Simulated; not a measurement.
Base system: PtS (space group P4_2/mmc, No. 131; a = 3.475 Å, c = 6.067 Å). Axes: x, y, z lie along a, b, c of the conventional cell.

Levels (PAW): PBEsol (420 eV, no spin-orbit coupling); r2SCAN (500 eV, spin-orbit coupling left out).

Its gap is 0.52 eV with PBEsol and 0.89 eV with r2SCAN.

The change: the cell is compressed by 4.76 % along y with no lateral relaxation, atoms relaxed at fixed cell.

With PBEsol the gap becomes 0.34 eV.

Problem. If the r2SCAN correction stayed the same, what would the r2SCAN gap be, and what does the r2SCAN run give?

Solution. A rigid correction of +0.37 eV gives 0.71 eV. The r2SCAN run gives 0.65 eV, so the correction itself changes by -0.06 eV.

Single points use the geometry relaxed with PBEsol. Spin-orbit coupling, missing from the scalar runs, can matter with Pt. The cells carry an imposed strain or load. Stability against distortions was not tested.
